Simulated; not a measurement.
A 64-atom cell of Cd on the Zn site in zinc-blende ZnS, charge 0, off equilibrium (a step of a relaxation). Calculation: PBE, PAW (plane waves to 420 eV). 2×2×2 shifted k-points, no spin polarisation. The relaxation began from host sites, with small random moves. Other starts of this defect can end lower.

```
64
Lattice="10.887 0.000 0.000 0.000 0.000 -10.887 0.000 10.887 0.000" Properties=species:S:1:pos:R:3 pbc="T T T"
Cd     0.025     0.018    -0.037
Zn    -0.012     2.756    -2.706
Zn     2.717     2.734    -0.012
Zn     2.743     0.028    -2.782
S      1.361     4.089    -1.364
S      1.357     1.370    -4.085
S      4.082     1.362    -1.365
S      4.083     4.082    -4.087
Zn     0.000     5.444     0.003
Zn     0.014     8.127    -2.711
Zn     2.768     8.101     0.025
Zn     2.724     5.443    -2.728
S      1.443     9.464    -1.441
S      1.375     6.790    -4.094
S      4.090     6.792    -1.370
S      4.095     9.516    -4.093
Zn    -0.009     0.002    -5.441
Zn     0.009     2.769    -8.178
Zn     2.721     2.735    -5.444
Zn     2.763    -0.049    -8.121
S      1.372     4.097    -6.791
S      1.420     1.430    -9.442
S      4.090     1.372    -6.797
S      4.088     4.091    -9.511
Zn    -0.007     5.443    -5.442
Zn    -0.046     8.178    -8.156
Zn     2.728     8.161    -5.447
Zn     2.724     5.446    -8.167
S      1.357     9.517    -6.793
S      1.353     6.805    -9.513
S      4.083     6.806    -6.801
S      4.087     9.527    -9.519
Zn     5.444     0.000     0.006
Zn     5.432     2.732    -2.716
Zn     8.129     2.749    -0.042
Zn     8.123    -0.018    -2.799
S      6.787     4.102    -1.372
S      6.787     1.375    -4.096
S      9.440     1.445    -1.436
S      9.514     4.096    -4.094
Zn     5.444     5.451     0.014
Zn     5.443     8.165    -2.722
Zn     8.144     8.173    -0.027
Zn     8.165     5.449    -2.730
S      6.802     9.530    -1.360
S      6.798     6.807    -4.083
S      9.521     6.798    -1.363
S      9.525     9.522    -4.087
Zn     5.439    -0.001    -5.453
Zn     5.441     2.726    -8.155
Zn     8.159     2.732    -5.443
Zn     8.120     0.044    -8.147
S      6.803     4.083    -6.801
S      6.803     1.371    -9.527
S      9.528     1.371    -6.800
S      9.516     4.088    -9.523
Zn     5.446     5.447    -5.438
Zn     5.439     8.157    -8.163
Zn     8.162     8.161    -5.446
Zn     8.156     5.446    -8.164
S      6.794     9.521    -6.795
S      6.790     6.797    -9.517
S      9.517     6.794    -6.790
S      9.457     9.451    -9.447
```

**Question.** Which atoms (counted from 1) feel the largest forces, and how much energy is released by the end of this relaxation?

**Answer.** 
| atom | Fx | Fy | Fz | size (eV/Å) |
|---|---|---|---|---|
| S13 | 0.35 | -0.30 | -0.10 | 0.47 |
| S64 | -0.32 | 0.24 | -0.13 | 0.41 |
| S22 | 0.37 | 0.04 | 0.15 | 0.40 |
| Zn26 | 0.26 | -0.21 | 0.16 | 0.37 |
| S39 | -0.22 | -0.09 | -0.27 | 0.36 |
Relaxation lowers the energy by 0.094 eV.
